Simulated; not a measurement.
Starting geometry of a relaxation of a model of amorphous Ge12Sb12Te30N3, as a machine-learned potential (CHGNet) left it. It is a model cell: composition and starting density were chosen by hand, and all elements were melted together.

```yaml
crystal:
  lattice:
    - [12.10276, 0.00000, 0.00000]
    - [0.00000, 12.10276, 0.00000]
    - [0.00000, 0.00000, 12.10276]
  atoms:
    - { symbol: Ge, position: [0.19784, 0.65840, 0.28733] }
    - { symbol: Ge, position: [0.77854, 0.31960, 0.72993] }
    - { symbol: Ge, position: [0.05470, 0.90642, 0.06234] }
    - { symbol: Ge, position: [0.54239, 0.68579, 0.84953] }
    - { symbol: Ge, position: [0.49342, 0.84406, 0.57739] }
    - { symbol: Ge, position: [0.97496, 0.62989, 0.53336] }
    - { symbol: Ge, position: [0.69564, 0.89629, 0.07726] }
    - { symbol: Ge, position: [0.63641, 0.54149, 0.10790] }
    - { symbol: Ge, position: [0.95071, 0.74291, 0.76788] }
    - { symbol: Ge, position: [0.83416, 0.84505, 0.28862] }
    - { symbol: Ge, position: [0.03690, 0.23205, 0.94178] }
    - { symbol: Ge, position: [0.62578, 0.01612, 0.72999] }
    - { symbol: Sb, position: [0.72657, 0.24386, 0.06035] }
    - { symbol: Sb, position: [0.57231, 0.70998, 0.35987] }
    - { symbol: Sb, position: [0.65023, 0.04433, 0.34410] }
    - { symbol: Sb, position: [0.92274, 0.46776, 0.23683] }
    - { symbol: Sb, position: [0.31991, 0.93604, 0.89048] }
    - { symbol: Sb, position: [0.35446, 0.26065, 0.04390] }
    - { symbol: Sb, position: [0.37846, 0.36421, 0.38119] }
    - { symbol: Sb, position: [0.09689, 0.88713, 0.55356] }
    - { symbol: Sb, position: [0.34748, 0.06997, 0.67364] }
    - { symbol: Sb, position: [0.09080, 0.17052, 0.29755] }
    - { symbol: Sb, position: [0.20379, 0.53742, 0.87273] }
    - { symbol: Sb, position: [0.51686, 0.34311, 0.75453] }
    - { symbol: Te, position: [0.25379, 0.71437, 0.50258] }
    - { symbol: Te, position: [0.53669, 0.23609, 0.22517] }
    - { symbol: Te, position: [0.34412, 0.41419, 0.61362] }
    - { symbol: Te, position: [0.73073, 0.82464, 0.84337] }
    - { symbol: Te, position: [0.41358, 0.56921, 0.24088] }
    - { symbol: Te, position: [0.55379, 0.61139, 0.63041] }
    - { symbol: Te, position: [0.23908, 0.06316, 0.10825] }
    - { symbol: Te, position: [0.62867, 0.21526, 0.58304] }
    - { symbol: Te, position: [0.77162, 0.43935, 0.94189] }
    - { symbol: Te, position: [0.92501, 0.11264, 0.11357] }
    - { symbol: Te, position: [0.09315, 0.41754, 0.06326] }
    - { symbol: Te, position: [0.44834, 0.48034, 0.95422] }
    - { symbol: Te, position: [0.23237, 0.22731, 0.82315] }
    - { symbol: Te, position: [0.83002, 0.67126, 0.12179] }
    - { symbol: Te, position: [0.72567, 0.85559, 0.49669] }
    - { symbol: Te, position: [0.89389, 0.14045, 0.78933] }
    - { symbol: Te, position: [0.28978, 0.13691, 0.44662] }
    - { symbol: Te, position: [0.29518, 0.73725, 0.76599] }
    - { symbol: Te, position: [0.15474, 0.69734, 0.05326] }
    - { symbol: Te, position: [0.07775, 0.86188, 0.30443] }
    - { symbol: Te, position: [0.78395, 0.54118, 0.63785] }
    - { symbol: Te, position: [0.96710, 0.08988, 0.49904] }
    - { symbol: Te, position: [0.03757, 0.48249, 0.70813] }
    - { symbol: Te, position: [0.87847, 0.27324, 0.38238] }
    - { symbol: Te, position: [0.06571, 0.93736, 0.83441] }
    - { symbol: Te, position: [0.55199, 0.15048, 0.92147] }
    - { symbol: Te, position: [0.13803, 0.43445, 0.35835] }
    - { symbol: Te, position: [0.69878, 0.50458, 0.33071] }
    - { symbol: Te, position: [0.46888, 0.81927, 0.03088] }
    - { symbol: Te, position: [0.44592, 0.91535, 0.34751] }
    - { symbol: N, position: [0.98841, 0.75916, 0.61781] }
    - { symbol: N, position: [0.72404, 0.93208, 0.22464] }
    - { symbol: N, position: [0.49317, 0.96525, 0.67180] }
```

These are PBE-D3(BJ), scalar-relativistic without spin-orbit coupling, PAW (unnamed code default set, large-core Te) (plane waves to 420 eV) values and carry that method's errors. Sampling: one k-point at (1/4, 1/4, 1/4); Fermi-Dirac width 0.05 eV; collinear spin, started from a total moment of 1 μB (the moments died out). One k-point is coarse where levels lie close to the Fermi energy, as here: forces can move by some tenths of an eV/Å on a denser mesh. The cell may change its volume and shape.

Neighbours within Ge-Ge 2.81 Å, Ge-Sb 3.03 Å, Ge-Te 3.02 Å, Ge-N 2.29 Å, Sb-Sb 3.25 Å, Sb-Te 3.24 Å, Sb-N 2.52 Å, Te-Te 3.23 Å, Te-N 2.51 Å, N-N 1.70 Å count as bonded. Two Ge, Sb or Te atoms that share two N atoms don't count as bonded, nor two that share one unless they lie closer than Ge-Ge 2.57 Å, Ge-Sb 2.77 Å, Ge-Te 2.76 Å, Sb-Sb 2.97 Å, Sb-Te 2.96 Å, Te-Te 2.95 Å.

### Question
What does the relaxation do?

### Answer
The energy falls by 170 meV/atom in 59 steps, and the largest force component goes from 1.18 to 0.029 eV/Å. Self-consistency was reached. The volume changes by -5.7 %, to 1672.6 Å³ (the energy change holds a step of up to some meV/atom where a fresh plane-wave basis is taken at the new cell). Stress components of up to 0.1 GPa stay. Mean coordination at one set of cut-offs: Ge 3.83 to 3.42, Sb 4.50 to 4.33, Te 3.10 to 3.07, N 3.00 to 3.00.

### Question
How do the atoms move (Å, apart from the cell's own change and a common shift)?

### Answer

| atom | dx | dy | dz |
|---|---|---|---|
| Te45 | 0.41 | 1.11 | 1.46 |
| Te44 | -1.10 | -1.39 | 0.15 |
| Te52 | 0.31 | 0.25 | 1.61 |
| Te33 | 1.11 | -0.38 | 1.05 |
| Ge11 | 0.66 | -1.06 | 0.88 |
| Te38 | -0.47 | 1.02 | -0.99 |
| Te35 | 1.01 | -0.93 | 0.48 |
| Sb19 | 1.39 | 0.08 | 0.07 |
| Ge10 | -0.98 | -0.79 | -0.49 |
| Te34 | 0.59 | -0.88 | 0.81 |
| Ge2 | 0.16 | 0.41 | 1.15 |
| Sb13 | 0.67 | -1.01 | 0.05 |
| Te30 | -0.80 | -0.64 | -0.61 |
| Te46 | 0.31 | 0.82 | 0.58 |
| Te40 | -0.40 | 0.16 | 0.93 |
| Te41 | 0.47 | 0.11 | -0.90 |
| Sb16 | -0.49 | 0.40 | 0.79 |
| N55 | -0.12 | 0.95 | -0.30 |
| Sb20 | -0.08 | 0.74 | -0.64 |
| Sb23 | -0.10 | -0.92 | -0.28 |
| Ge9 | 0.70 | 0.52 | -0.39 |
| Te31 | 0.88 | -0.27 | -0.15 |
| Te26 | 0.63 | 0.63 | -0.27 |
| Sb22 | -0.01 | 0.86 | 0.36 |
| Ge4 | -0.38 | 0.38 | -0.73 |
| Te39 | -0.25 | 0.80 | 0.35 |
| Ge3 | -0.06 | -0.86 | 0.13 |
| Te54 | -0.57 | -0.64 | -0.18 |
| Te47 | -0.76 | -0.39 | -0.08 |
| Te48 | -0.61 | -0.54 | -0.24 |
| Te27 | -0.65 | -0.17 | 0.52 |
| Sb21 | -0.31 | 0.13 | -0.77 |
| Te42 | -0.76 | -0.27 | 0.13 |
| Te43 | -0.20 | -0.67 | -0.34 |
| Ge8 | 0.55 | -0.52 | -0.13 |
| Te51 | -0.21 | 0.50 | 0.54 |
| Te28 | 0.01 | 0.08 | -0.76 |
| Te36 | 0.56 | 0.20 | -0.44 |
| Ge6 | -0.08 | 0.72 | 0.01 |
| N57 | -0.53 | 0.16 | -0.46 |
| Ge12 | -0.21 | 0.32 | -0.57 |
| Ge1 | 0.42 | -0.15 | -0.49 |
| Te25 | -0.37 | 0.17 | 0.49 |
| Sb15 | -0.28 | -0.39 | -0.41 |
| Ge7 | -0.17 | 0.54 | -0.24 |
| Sb18 | 0.42 | 0.07 | -0.41 |
| Sb24 | 0.43 | 0.24 | -0.29 |
| Te49 | -0.26 | 0.19 | 0.47 |
| Sb17 | 0.12 | 0.52 | -0.06 |
| Te37 | -0.46 | -0.09 | -0.12 |
| Te50 | -0.05 | 0.09 | -0.45 |
| Te29 | 0.23 | -0.14 | -0.32 |
| Te53 | 0.00 | -0.08 | -0.41 |
| Te32 | 0.17 | 0.31 | -0.20 |
| Ge5 | -0.35 | 0.00 | -0.09 |
| Sb14 | 0.07 | -0.13 | 0.28 |
| N56 | -0.23 | -0.15 | -0.10 |
